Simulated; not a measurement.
Worked example: self-consistent single point of a (101) slab of Al3Sc (cut from a parent of space group no. 221; 12 atoms in the cell) in the unnamed code

Computed with PBE, PAW files (plane waves; the unnamed code).

Input as run:

Unnamed-code input:
```yaml
crystal:
  lattice:
    - [4.10000000, 0.00000000, 0.00000000]
    - [0.00000000, 5.79827600, 0.00000000]
    - [0.00000000, 0.00000000, 23.24790000]
  atoms:
    - { symbol: Sc, position: [-0.00393400, 0.45406900, 0.40606400] }
    - { symbol: Sc, position: [0.00439600, 0.95764700, 0.52959700] }
    - { symbol: Sc, position: [0.00456800, 0.45504200, 0.65606300] }
    - { symbol: Al, position: [0.50340100, 0.20761700, 0.34438200] }
    - { symbol: Al, position: [0.00594300, 0.96743100, 0.40616500] }
    - { symbol: Al, position: [0.50196100, 0.71010900, 0.34481700] }
    - { symbol: Al, position: [0.50617200, 0.70837400, 0.46663200] }
    - { symbol: Al, position: [-0.00294600, 0.46208900, 0.53184200] }
    - { symbol: Al, position: [0.49163400, 0.21712700, 0.46925400] }
    - { symbol: Al, position: [0.49833700, 0.21143000, 0.59290000] }
    - { symbol: Al, position: [-0.01325500, 0.95763200, 0.65590400] }
    - { symbol: Al, position: [0.50372200, 0.71522400, 0.59638300] }
kpoints:
  mp_grid:
    grid: [7, 5, 1]
hamiltonian:
  xc: pbe
  pseudopotentials:
    paw: { folder: ./paw }
    kind: paw
scf:
  occupations:
    method: gaussian
    width: 0.1 eV
output:
  forces: true
  eigenvalues: true
  stress: true
```

Output (repeated stretches shortened):

```
WARN basis.ecutwfc = 420 eV, the default
WARN dft: RAYON_NUM_THREADS=1 ignored (pool sized by the plan → 1); use --threads N
Pseudopotentials: kind: paw
Pseudopotential: Sc, paw, valence charge 11
Pseudopotential: Al, paw, valence charge 3
Crystal: 12 atoms, lattice volume = 552.671 Å³
Basis set: ecut = 420 eV, 10787 PW (Γ), exchange–correlation on 60×80×320 points (8 copies of the dense FFT grid, shifted against one another)
Bands: 42, of which v1, the nominal top of the filled ones, is band 30 counted from 1 (29 counted from 0)
Symmetry: 1 space group operations
Space group: P1 (ITA 1), of the structure as read, at distance tolerance 8.2e-5 Å
k-points: 18 of 35 (time reversal used)
Initial density: superposition of atomic densities (neutral atoms: chi_scale 0, normalization atom)
Initial wavefunctions: pseudopotential atomic-orbital guess
Eigensolver: davidson
Functional: x = pbe(κ = 0.804, μ = 0.2195149727645171), c = pbe(β = 0.06672455060314922)
SCF iter   1: F=—  HF=-11249.640202 eV  |F-HF|=—  |Δ(HF+E_count)|=         —  Δρ=2.29e-2  dr2=3.24e1  ethr=3.10e-3  ⟨swp⟩=9.4  Hψ=4229  notcnv=0
all-band conjugate gradients solve this SCF's bands
preconditioner: auto → LDOS
SCF iter   2: F=—  HF=-11246.139078 eV  |F-HF|=—  |Δ(HF+E_count)|=    3.50e0  Δρ=1.21e-2  dr2=3.67e0  ethr=3.10e-3  ⟨swp⟩=4.2  Hψ=1895  notcnv=0  defer=83
SCF iter   3: F=—  HF=-11245.884338 eV  |F-HF|=—  |Δ(HF+E_count)|=   2.55e-1  Δρ=3.40e-3  dr2=3.33e-1  ethr=3.10e-3  ⟨swp⟩=3.2  Hψ=1443  notcnv=0  defer=87
SCF iter   4: F=—  HF=-11245.843152 eV  |F-HF|=—  |Δ(HF+E_count)|=   4.12e-2  Δρ=1.09e-3  dr2=3.32e-2  ethr=5.55e-4  ⟨swp⟩=2.7  Hψ=1444  notcnv=0  defer=84
SCF iter   5: F=—  HF=-11245.841819 eV  |F-HF|=—  |Δ(HF+E_count)|=   1.33e-3  Δρ=5.00e-4  dr2=3.83e-3  ethr=5.53e-5  ⟨swp⟩=2.0  Hψ=1152  notcnv=0  defer=84
SCF iter   6: F=—  HF=-11245.841554 eV  |F-HF|=—  |Δ(HF+E_count)|=   2.65e-4  Δρ=1.43e-4  dr2=4.63e-4  ethr=6.38e-6  ⟨swp⟩=2.1  Hψ=1152  notcnv=0  defer=84
SCF iter   7: F=—  HF=-11245.841571 eV  |F-HF|=—  |Δ(HF+E_count)|=   1.63e-5  Δρ=3.96e-5  dr2=3.41e-5  ethr=7.72e-7  ⟨swp⟩=2.4  Hψ=1005  notcnv=0  defer=84
SCF iter   8: F=—  HF=-11245.841479 eV  |F-HF|=—  |Δ(HF+E_count)|=   9.17e-5  Δρ=1.29e-5  dr2=1.67e-6  ethr=5.68e-8  ⟨swp⟩=2.0  Hψ=1012  notcnv=0  defer=84
SCF iter   9: F=—  HF=-11245.841480 eV  |F-HF|=—  |Δ(HF+E_count)|=   1.22e-6  Δρ=3.56e-6  dr2=1.86e-7  ethr=2.79e-9  ⟨swp⟩=2.1  Hψ=1029  notcnv=0  defer=84
SCF iter  10: F=-11245.841480 eV  HF=-11245.841480 eV  |F-HF|=1.18e-8  |Δ(HF+E_count)|=   1.09e-7  Δρ=1.48e-6  dr2=2.43e-8  ethr=1.67e-10  ⟨swp⟩=22.2  Hψ=4966  notcnv=0
SCF 1 converged in 10 iterations: F = -11245.841480 eV  dr2 = 2.43e-8
SCF converged after 10 iterations
Free energy (F): -11245.841480 eV
Harris-Foulkes:  -11245.841480 eV  (|F-HF|=1.18e-8)
Internal energy: -11245.793413 eV  (E = F + TS)
E sigma→0 (E₀):  -11245.817447 eV
Entropy (-TS):   -0.048067 eV (-4.006 meV/atom)
Fermi energy:    1.024382 eV
--- Per-component energies (eV) ---
  E_band       = -857.430972
  E_kinetic    = 820.002452
  E_local      = -23927.289458  (includes V_loc(G=0)·N_el)
  E_nonlocal   = 520.437195
  E_hartree    = 11426.969697
  E_xc         = -591.506494
  E_vxc        = -572.020067  (∫ρ·V_xc dr)
  E_paw        = -7198.374023  (= ΣΔE_a)
  E_vpaw       = -552.498220  (= ΣTr[D̂ρ^β])
  E_aug_tail   = 0.000106  (compensation charges beyond the density's cutoff)
  E_ewald      = 7703.967112
  E_smearing   = -0.048067  (= −TS)
  E_closure    = -0.000000  (closes the sum)
  Σ components = -11245.841480   (vs F -11245.841480, Δ=0.00e0)
--- Forces (eV/Å), atoms counted from 1 ---
  atom   1  Sc     0.17264981     0.47287039     0.18295798
  atom   2  Sc    -0.16916975     0.13527286    -0.08286989
  atom   3  Sc    -0.08853614     0.11103002    -0.14547691
  atom   4  Al    -0.04532669    -0.44857433     0.20936282
  atom   5  Al    -0.08649482    -0.38555709    -0.89858917
  atom   6  Al    -0.02202502     0.42143701     0.15124673
  atom   7  Al    -0.14582060     0.13402465     0.22612048
  atom   8  Al     0.05059012    -0.04494509    -0.18857737
  atom   9  Al     0.23215661    -0.24587362     0.00703003
  atom  10  Al     0.08687282    -0.06764103     0.35483556
  atom  11  Al     0.09257434     0.02940867     0.08268912
  atom  12  Al    -0.07746989    -0.11145122     0.10132899
  max |Σ_I F_I| component: 5.84e-5 eV/Å
--- Stress (GPa, compression-positive) ---
       -0.837899       0.022546      -0.014017
        0.022546      -1.198940       0.045227
       -0.014017       0.045227       0.186548
  P = ⅓ Tr σ = -0.6168 GPa (-6.168 kbar)
  The stress holds the Pulay correction. Without it, at fixed plane waves, as pw.x and ABINIT print it: P = -0.6272 GPa
--- Band table (eV; the first three rows and the last of 18) ---
  k-point 0: bands = ["-48.8008", "-47.9823", "-47.9143", "-27.6121", "-27.4008", "-27.3358", "-26.7088", "-26.6691", "-26.6549", "-26.6274", "-26.6222", "-26.5876", "-8.3351", "-7.1900", "-5.5463", "-4.1424", "-4.0444", "-3.1432", "-3.0588", [...]
  k-point 1: bands = ["-48.8008", "-47.9823", "-47.9143", "-27.6121", "-27.4008", "-27.3361", "-26.7090", "-26.6691", "-26.6554", "-26.6280", "-26.6217", "-26.5876", "-8.1568", "-7.0356", "-5.7611", "-4.9240", "-4.3651", "-3.1952", "-2.7102", [...]
  k-point 2: bands = ["-48.8008", "-47.9823", "-47.9143", "-27.6121", "-27.4008", "-27.3365", "-26.7092", "-26.6691", "-26.6561", "-26.6288", "-26.6209", "-26.5876", "-7.6405", "-6.9138", "-6.3472", "-5.4540", "-4.5964", "-3.7483", "-2.6107", [...]
  k-point 17: bands = ["-48.8000", "-47.9813", "-47.9132", "-27.6101", "-27.4210", "-27.3340", "-26.7061", "-26.6965", "-26.6521", "-26.6252", "-26.6194", "-26.6137", "-6.6587", "-5.6548", "-5.1524", "-4.4446", "-4.1867", "-3.8433", "-3.3644", [...]
```

The run converged in 10 iterations.

The starting cell has typed, rounded lattice constants, without a prior relaxation at this level. The slab is cut from that crystal, and its faces are unrelaxed. Its atoms were displaced at random. The two faces of this cut differ, and no dipole correction was used.
